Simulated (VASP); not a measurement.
Lattice constant a of rock-salt oxides and chalcogenides of divalent metals: LDA against PBE

VASP (plane waves, PAW); cells keep the symmetry of their structure type. Static lattice, each level at its own minimum.

Here x stands for PBE a and y for LDA less PBE.

| solid | PBE a (Å) | LDA less PBE (Å) | cut-off (eV) |
|---|---|---|---|
| MgO | 4.249 | -0.101 | 520 |
| MgSe | 5.505 | -0.121 | 520 |
| BaO | 5.617 | -0.135 | 520 |
| PbS | 6.009 | -0.160 | 520 |
| PbSe | 6.217 | -0.172 | 520 |
| SrTe | 6.725 | -0.189 | 520 |
| BaTe | 7.089 | ? | 520 |

Fit y of the 6 rows that show it with a straight line. With u = x - 5.7, the rows have u = -1.4510, -0.1950, -0.0830, 0.3090, 0.5170, 1.0250. Means: u 0.020333, y -0.1463. About the means, the sum of products is -0.13289 and the sum of squares of u is 3.5612; the slope is their ratio. Least squares gives y = -0.1456 - 0.03731·u. Residuals (row less fit): -0.0095, 0.0173, 0.0075, -0.0029, -0.0071, -0.0052; standard error 0.0115 (degrees of freedom: 4). The slope is -0.0373 with a standard error of 0.0061.

What does the fit predict for y at x = 7.089, and how far is the calculated value from it?

u = 1.3890, so y = -0.1456 - 0.03731 × 1.3890 = -0.1974 Å. The calculation gives -0.194 Å, 0.0034 Å above the prediction (3.7 % of the range of y in the table). The row lies outside the fitted rows, so this is an extrapolation. From the scatter of the fitted rows alone, a prediction at this place has a standard error of 0.0150 Å, so the miss is 0.2 times that.

The rows are a random draw from the solids of this series computed here; series whose standard error about the line passes 12 to 30 % of the range of y, or with no trend, aren't shown in this form.
